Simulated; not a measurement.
The starting structures come from a database of crystals and need not be the phases stable at ambient conditions.

Consider the following.

```
CELL_PARAMETERS angstrom
      5.07467     0.00000     0.00000
      0.00000     5.28340     0.00000
      0.00000     0.00000     5.10111
ATOMIC_POSITIONS crystal
  Zr 0.26646 0.03027 0.74906
  Zr 0.73354 0.96973 0.24906
  Zr 0.26646 0.46973 0.24906
  Zr 0.73354 0.53027 0.74906
  O  0.53670 0.22988 0.50084
  O  0.46330 0.77012 0.00084
  O  0.53670 0.27012 0.00084
  O  0.46330 0.72988 0.50084
  O  0.06736 0.36503 0.60611
  O  0.93264 0.63497 0.10611
  O  0.06736 0.13497 0.10611
  O  0.93264 0.86503 0.60611
```

Space group of this cell: Pca2_1. The cell is taken as given.

These are r2SCAN (plane waves, PAW) values and carry that method's errors.

The current runs along the normal of the first two printed vectors; no spin-orbit coupling. Scaled by the factor s: all lengths (ions clamped). Meshes 6×6×6 and 6×6 across the current in all rows.

```csv
s,mean pressure (GPa),slowest mid-gap decay constant κ (1/Å)
0.98,17.0,0.427
1.00,-0.1,0.419
1.02,-13.2,?
```

Question: Take the slope of the slowest mid-gap decay constant κ against ln s from the two given rows, extrapolate to s = 1.02, and say what the run there gives.

Answer: Slope = (0.427 − 0.419) / ln 0.98 = -0.396 1/Å. The line gives 0.419 + (-0.396) × ln 1.02 = 0.411 1/Å. The run gives 0.41 1/Å, which agrees with the line to two digits.
